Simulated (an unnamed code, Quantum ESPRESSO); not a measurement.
Code comparison for HgF (P1, 4 atoms in the cell)

Self-consistent single point, at a second geometry (atoms moved at random). First geometry:

```yaml
crystal:
  lattice:
    - [-1.79874, 1.79874, 5.42997]
    - [1.79874, -1.79874, 5.42997]
    - [1.79874, 1.79874, -5.42997]
  atoms:
    - { symbol: Hg, position: [0.88452, 0.88452, 0.00000] }
    - { symbol: Hg, position: [0.11548, 0.11548, 0.00000] }
    - { symbol: F, position: [0.68815, 0.68815, 0.00000] }
    - { symbol: F, position: [0.31185, 0.31185, 0.00000] }
```

Second geometry:
```
CELL_PARAMETERS angstrom
     -1.79874     1.79874     5.42997
      1.79874    -1.79874     5.42997
      1.79874     1.79874    -5.42997
ATOMIC_POSITIONS crystal
  Hg 0.89980 0.88208 0.01201
  Hg 0.11145 0.12443 0.99731
  F  0.67129 0.67979 0.97792
  F  0.31745 0.31370 0.01276
```

Shared settings, as the unnamed code writes them: kpoints.mp_grid.grid = 9 9 9; scf.occupations.method = fixed. Potentials and cutoffs stand in the table.

```json
[
 {"code": "unnamed code", "model": "PBEsol, PAW files made with PBE", "ΔF from the first geometry (meV/atom)": "11.6", "pressure (GPa)": "2.49", "largest force (eV/Å)": "1.171", "gap on the mesh (eV)": "1.523", "cutoff": "default"},
 {"code": "Quantum ESPRESSO", "model": "PBEsol, GBRV 1.5 ultrasoft (PBESOL) pseudopotentials", "ΔF from the first geometry (meV/atom)": "12.0", "pressure (GPa)": "2.60", "largest force (eV/Å)": "1.214", "gap on the mesh (eV)": "1.553", "cutoff": "40 Ry"}
]
```

Size of the force on each atom (eV/Å): Sizes of forces hide their directions.

```
code                Hg1    Hg2     F3     F4
----------------  -----  -----  -----  -----
unnamed           0.362  1.171  0.234  0.734
Quantum ESPRESSO  0.386  1.214  0.237  0.749
```

Gaps are read on the mesh.

On the unnamed code's run: spin-orbit coupling is off.

The spread over the programs that give each value: ΔF from the first geometry within 0.4 meV/atom; pressure within 0.11 GPa; largest force within 0.043 eV/Å; gap on the mesh within 0.030 eV.

The unnamed code's pressure is given at a fixed set of plane waves, as the other plane-wave codes print theirs; with its correction for the finite basis it is 2.74 GPa (the shift of 0.26 GPa shows how far the cutoff is from converged).

The starting cell comes from a database of computed structures (which also holds hypothetical and non-ambient phases and stackings), without a prior relaxation at this level. Its lattice was rescaled by a random factor within 2.5 % of one. For this run, on top of that: atoms moved at random.

Keys are those of the unnamed code.
